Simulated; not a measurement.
A 192-atom cell of Fe on the Ga site in wurtzite GaN, charge +1, off equilibrium (a step of a relaxation). Method: PBE, PAW (plane waves to 420 eV). Γ-point k-points, no spin polarisation. The relaxation began from the geometry relaxed at the charge before, with small random moves. Other starts of this defect can end lower.

```
192
Lattice="12.874 0.000 0.000 0.000 11.149 0.000 0.000 0.000 15.729" Properties=species:S:1:pos:R:3 pbc="T T T"
Fe     0.010     1.865     5.216
Ga     0.017     3.701     2.601
Ga     1.612     0.921     2.619
Ga     1.626     4.639     5.250
N      0.007     1.865     1.970
N     -0.004     3.656     4.624
N      1.560     0.962     4.611
N      1.605     4.639     1.983
Ga     0.004     1.857    10.490
Ga     0.012     3.729     7.836
Ga     1.607     0.922     7.823
Ga     1.607     4.642    10.485
N      0.018     1.853     7.129
N      0.001     3.711     9.826
N      1.602     0.934     9.824
N      1.614     4.642     7.216
Ga     0.000     1.862    15.715
Ga     0.001     3.715    13.105
Ga     1.612     0.927    13.105
Ga     1.608     4.648    15.729
N      0.000     1.860    12.463
N     -0.002     3.717    15.083
N      1.612     0.928    15.083
N      1.611     4.643    12.461
Ga     0.002     7.420     5.249
Ga     0.000     9.289     2.618
Ga     1.610     6.503     2.616
Ga     1.591    10.224     5.241
N      0.002     7.429     1.970
N      0.000     9.297     4.590
N      1.606     6.485     4.594
N      1.607    10.227     1.982
Ga     0.000     7.434    10.493
Ga    -0.006     9.284     7.870
Ga     1.609     6.514     7.872
Ga     1.611    10.226    10.480
N      0.002     7.433     7.217
N     -0.001     9.291     9.840
N      1.607     6.503     9.845
N      1.619    10.232     7.226
Ga    -0.002     7.434    15.723
Ga     0.001     9.292    13.108
Ga     1.610     6.503    13.109
Ga     1.611    10.225    15.726
N      0.000     7.434    12.463
N      0.002     9.292    15.086
N      1.609     6.500    15.082
N      1.610    10.223    12.459
Ga     3.223     1.873     5.249
Ga     3.223     3.716     2.621
Ga     4.830     0.930     2.616
Ga     4.838     4.655     5.245
N      3.217     1.857     1.978
N      3.211     3.714     4.583
N      4.818     0.932     4.595
N      4.826     4.645     1.972
Ga     3.216     1.861    10.481
Ga     3.226     3.718     7.868
Ga     4.833     0.922     7.871
Ga     4.832     4.650    10.488
N      3.213     1.862     7.218
N      3.220     3.716     9.843
N      4.828     0.932     9.841
N      4.828     4.648     7.214
Ga     3.217     1.861    15.731
Ga     3.215     3.716    13.105
Ga     4.829     0.930    13.110
Ga     4.827     4.646    15.723
N      3.217     1.857    12.455
N      3.216     3.714    15.085
N      4.828     0.933    15.082
N      4.828     4.645    12.463
Ga     3.211     7.436     5.242
Ga     3.221     9.286     2.616
Ga     4.829     6.507     2.615
Ga     4.825    10.220     5.243
N      3.218     7.432     1.973
N      3.204     9.302     4.592
N      4.824     6.515     4.591
N      4.825    10.220     1.974
Ga     3.220     7.437    10.488
Ga     3.217     9.296     7.866
Ga     4.826     6.508     7.866
Ga     4.829    10.222    10.491
N      3.217     7.436     7.218
N      3.216     9.291     9.842
N      4.827     6.503     9.837
N      4.828    10.221     7.216
Ga     3.219     7.437    15.723
Ga     3.216     9.290    13.107
Ga     4.829     6.502    13.108
Ga     4.830    10.220    15.728
N      3.216     7.434    12.463
N      3.216     9.292    15.085
N      4.829     6.505    15.081
N      4.832    10.222    12.464
Ga     6.436     1.865     5.242
Ga     6.436     3.721     2.613
Ga     8.041     0.929     2.615
Ga     8.051     4.649     5.238
N      6.439     1.860     1.974
N      6.439     3.717     4.592
N      8.060     0.929     4.595
N      8.045     4.648     1.968
Ga     6.439     1.860    10.489
Ga     6.441     3.720     7.867
Ga     8.046     0.927     7.868
Ga     8.043     4.648    10.486
N      6.440     1.859     7.214
N      6.436     3.722     9.839
N      8.046     0.933     9.843
N      8.047     4.646     7.211
Ga     6.434     1.862    15.726
Ga     6.436     3.716    13.110
Ga     8.048     0.930    13.111
Ga     8.050     4.649    15.722
N      6.438     1.860    12.462
N      6.436     3.716    15.079
N      8.049     0.932    15.084
N      8.046     4.646    12.463
Ga     6.440     7.436     5.240
Ga     6.436     9.291     2.616
Ga     8.046     6.505     2.616
Ga     8.045    10.216     5.243
N      6.439     7.432     1.970
N      6.436     9.296     4.594
N      8.051     6.512     4.592
N      8.047    10.221     1.973
Ga     6.439     7.434    10.488
Ga     6.440     9.293     7.868
Ga     8.044     6.505     7.865
Ga     8.044    10.224    10.492
N      6.438     7.431     7.216
N      6.436     9.292     9.839
N      8.047     6.506     9.839
N      8.048    10.223     7.217
Ga     6.439     7.430    15.726
Ga     6.434     9.292    13.108
Ga     8.047     6.504    13.104
Ga     8.046    10.219    15.728
N      6.438     7.435    12.460
N      6.438     9.293    15.083
N      8.047     6.504    15.082
N      8.049    10.221    12.465
Ga     9.655     1.855     5.238
Ga     9.653     3.720     2.613
Ga    11.267     0.919     2.607
Ga    11.259     4.630     5.230
N      9.657     1.861     1.982
N      9.649     3.735     4.589
N     11.317     0.946     4.623
N     11.262     4.645     1.977
Ga     9.657     1.858    10.483
Ga     9.652     3.714     7.866
Ga    11.246     0.931     7.854
Ga    11.267     4.641    10.481
N      9.656     1.857     7.234
N      9.655     3.717     9.842
N     11.270     0.933     9.825
N     11.270     4.641     7.222
Ga     9.654     1.861    15.730
Ga     9.655     3.713    13.104
Ga    11.262     0.928    13.107
Ga    11.266     4.647    15.726
N      9.658     1.858    12.460
N      9.656     3.718    15.084
N     11.265     0.930    15.088
N     11.268     4.647    12.454
Ga     9.664     7.436     5.240
Ga     9.655     9.289     2.617
Ga    11.265     6.505     2.614
Ga    11.270    10.224     5.261
N      9.657     7.436     1.972
N      9.676     9.300     4.598
N     11.276     6.493     4.592
N     11.268    10.226     1.977
Ga     9.654     7.434    10.489
Ga     9.649     9.282     7.875
Ga    11.263     6.500     7.871
Ga    11.269    10.223    10.485
N      9.660     7.430     7.213
N      9.657     9.291     9.843
N     11.266     6.506     9.841
N     11.271    10.220     7.211
Ga     9.655     7.437    15.727
Ga     9.653     9.289    13.106
Ga    11.266     6.499    13.107
Ga    11.265    10.224    15.726
N      9.655     7.435    12.463
N      9.655     9.291    15.084
N     11.267     6.503    15.080
N     11.266    10.225    12.459
```

Problem. Which atoms (counted from 1) feel the largest forces, and how much energy is released by the end of this relaxation?

Solution. 
| atom | Fx | Fy | Fz | size (eV/Å) |
|---|---|---|---|---|
| N151 | 0.77 | 0.68 | 0.13 | 1.04 |
| N13 | -0.37 | 0.12 | -0.85 | 0.93 |
| N7 | -0.69 | 0.47 | 0.36 | 0.91 |
| N6 | 0.16 | -0.84 | 0.05 | 0.85 |
| Ga11 | 0.35 | 0.03 | 0.55 | 0.65 |
Relaxation lowers the energy by 0.19 eV.
